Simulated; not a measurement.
**Step by step: energy of one form of SiC over another**

Subject: the energy of one form of SiC over another. The value is E(A) − E(B), in meV per atom.

A: SiC (Fd-3c), 48 atoms in the primitive cell, which is a quarter of the conventional one; this is a structure built by hand that this text hasn't matched to a measured one. Conventional cell: a = b = c = 15.189 Å, α = β = γ = 90.00°.

B: SiC (Pm-3n), 12 atoms in the cell; this is a structure built by hand that this text hasn't matched to a measured one.
```
CSi
1.0
    5.35692     0.00000     0.00000
    0.00000     5.35692     0.00000
    0.00000     0.00000     5.35692
Si C
6 6
Direct
  0.25000   0.00000   0.50000
  0.75000   0.00000   0.50000
  0.50000   0.25000   0.00000
  0.50000   0.75000   0.00000
  0.00000   0.50000   0.25000
  0.00000   0.50000   0.75000
  0.00000   0.25000   0.50000
  0.00000   0.75000   0.50000
  0.25000   0.50000   0.00000
  0.75000   0.50000   0.00000
  0.50000   0.00000   0.75000
  0.50000   0.00000   0.25000
```

Method: PAW, neutral cells at 0 K with nuclei at rest, on structures from PBE. The program runs with its default PAW set. Other levels take these structures. The lattices are those relaxed with PBE, so at other levels the solids can be strained, which adds to the spread. Larger cells are relaxed from a start prepared with the learned potential CHGNet, on a coarser mesh till forces fall under 0.03 eV/Å, which some starts already meet. A dispersion term (D3(BJ), or D4 for r2SCAN) was computed beside these levels and is taken off wherever the name lacks it. No phonons were computed, so the higher form may be unstable once its symmetry is let go.

Total energies of the cells in eV, at zero smearing width. They compare only within one column; the weights balance every element.

```json
[
 {"cell": "A: SiC (Fd-3c)", "atoms": "48", "weight": "+1", "r2SCAN": "-21361.52947", "r2SCAN+D4": "-21365.62893"},
 {"cell": "B: SiC (Pm-3n)", "atoms": "12", "weight": "−4", "r2SCAN": "-5344.90074", "r2SCAN+D4": "-5346.12709"}
]
```

r2SCAN: (-21361.52947) − 4 × (-5344.90074) = 18.073 eV; dividing by 48 atoms gives 377 meV/atom.

r2SCAN+D4: (-21365.62893) − 4 × (-5346.12709) = 18.879 eV; dividing by 48 atoms gives 393 meV/atom.

What follows from the r2SCAN value: Against the thermal energy at 300 K, k_BT = 25.9 meV, the difference of 376.5 meV per atom is 15 k_BT. To turn the order at 1000 K, where k_BT = 86.2 meV, the higher one would need 4.4 k_B per atom more entropy.
